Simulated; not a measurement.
# YN: response to strain

Base system: YN in the rock salt structure (space group Fm-3m, No. 225; a = 4.856 Å). Axes: x, y, z lie along the cube axes.

Strains are applied to the cell and any free atomic positions relax; under biaxial strain the out-of-plane vector relaxes too; under stress the whole cell relaxes.

The values are results of PBEsol, without spin-orbit coupling, not measurements.

Notes on the quantities. pressure: mean of the normal stresses, compression positive.

| change | pressure | band gap | shortest interatomic distance | space group |
|---|---|---|---|---|
| base | 0.0 GPa | 0.08 eV | 242.8 pm | Fm-3m (No. 225) |
| biaxial strain −1.64 %, plane normal [001], relaxed out of plane | 4.8 GPa | zero | 238.8 pm | I4/mmm (No. 139) |
| isotropic strain −3.00 % | 18.9 GPa | zero | 235.5 pm | Fm-3m (No. 225) |
| isotropic strain −2.05 % | 12.1 GPa | zero | 237.8 pm | Fm-3m (No. 225) |
| isotropic strain +0.99 % | -4.76 GPa | 0.13 eV | 245.2 pm | Fm-3m (No. 225) |
| uniaxial strain ε_yy = +0.80 % | -1.32 GPa | 0.07 eV | 242.8 pm | I4/mmm (No. 139) |
| uniaxial strain ε_zz = −1.45 % | 2.7 GPa | zero | 239.3 pm | I4/mmm (No. 139) |
| uniaxial stress, 5 GPa compression along x | – | zero | 239.3 pm | I4/mmm (No. 139) |
| uniaxial stress, 8 GPa compression along x | – | zero | ? | I4/mmm (No. 139) |
| tensor shear ε_xz = −1.77 % | 0.0 GPa | zero | 242.8 pm | Immm (No. 71) |

Question: Complete the table.

Answer: 
- uniaxial stress, 8 GPa compression along x, shortest interatomic distance: 237.4 pm

A case with no gap was solved on a k-mesh chosen for an insulator, which is coarse for it. Beyond what the load breaks, stability against distortions was not tested. The final runs are not spin-polarised. The zero or small gap of YN can change with the level of theory.
